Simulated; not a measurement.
Base system: WC (space group P-6m2, No. 187; a = 2.923 Å, c = 2.846 Å; relaxed with 0.1 eV smearing). Axes: x lies along a and z along c of the hexagonal cell.

Level of theory: PBE, PAW, 420 eV (without spin-orbit coupling), earlier PAW set.

One thing is altered: uniaxial strain ε_yy = −2.01 %, all other strain components held at zero, atoms relaxed at fixed cell.

Problem. What happens to the energy relative to the base and stress?

Solution. The energy rises by 9.7 meV/atom; the stress (xx, yy, zz, yz, xz, xy; compression positive) comes out as (5.0, 14.9, 3.6, 0.0, 0.0, 0.0) GPa.

Whether these cells are dynamically stable was not tested. All final runs are without spin polarisation.
